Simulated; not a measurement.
The reference is Ni in the hcp (Mg type) structure (space group P6_3/mmc, No. 194; a = 2.450 Å, c = 4.014 Å; ferromagnetic; relaxed with 0.1 eV smearing). Axes: x lies along a and z along c of the hexagonal cell.

The values are results of PBEsol, scalar-relativistic without spin-orbit coupling, earlier PAW set, not measurements.

Before the change:

| Quantity | Result |
|---|---|
| Largest site moment | 0.65 μB |
| Shortest interatomic distance | 2.450 Å |

Now apply this change: tensor shear ε_xz = −0.49 % (engineering shear γ = -0.0098), atoms relaxed at fixed cell.

Question: How does this affect the largest site moment?

Answer: The largest site moment is still 0.65 μB.

Question: How does this affect the shortest interatomic distance?

Answer: The shortest interatomic distance drops by 0.004 Å to 2.446 Å.

Question: Predict the new stress.

Answer: The stress (xx, yy, zz, yz, xz, xy; compression positive) amounts to (0.0, 0.0, 0.0, 0.0, 0.6, 0.0) GPa.

Other magnetic orders, which the real material may have, were not ruled out. The cells carry an imposed strain or load. Whether these cells are dynamically stable was not tested. This is not the structure that Ni has at room temperature and ambient pressure.
